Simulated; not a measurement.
AlAs under load (space group I-4m2), r2SCAN with spin-orbit coupling, rigid bands. Condition of this run: biaxial stress xx = yy = -2 GPa (compression positive) (the target of the relaxation). Band gap 1.56 eV, N_c = 6.55e18 cm⁻³ and N_v = 7.29e18 cm⁻³ at 300 K, conductivity masses along x (a = (0.00, 2.89, 2.79) Å; b = (2.89, 0.00, 2.79) Å; c = (2.89, 2.89, 0.00) Å) of 0.271 mₑ (electrons) and 0.566 mₑ (holes). Take k_BT = 0.02585 eV.

Find the intrinsic carrier density and the intrinsic Fermi level.

n_i = √(N_c N_v) exp(−E_g/2k_BT) = 6.91e18 × exp(−30.17) = 5.4e5 cm⁻³. The level lies (k_BT/2) ln(N_v/N_c) = 1 meV from mid-gap (positive towards the conduction band). Each 0.1 eV added to the gap lowers n_i by a factor of 6.9.

A film of it is 5 nm thick, with its normal along the direction named. Estimate the confinement energies in an infinite well.

ħ²π²/(2m t²) = 0.376 eV·nm²/(m/mₑ × t²) gives 55.5 meV for electrons and 26.6 meV for holes, so the gap would widen to about 1.64 eV. Finite barriers and nonparabolic bands lower this, and with several valleys or bands the heaviest mass along the normal sets the lowest level, not this average.

What built-in voltage has an abrupt junction with N_A = 1e16 and N_D = 1e17 cm⁻³, all dopants ionised?

V_bi = E_g/e − (k_BT/e) ln(N_c N_v/(N_A N_D)) = 1.56 − 0.02585 × 10.77 = 1.28 V, for the computed gap.

Rigid bands with the computed gap; masses take one relaxation time for all states.
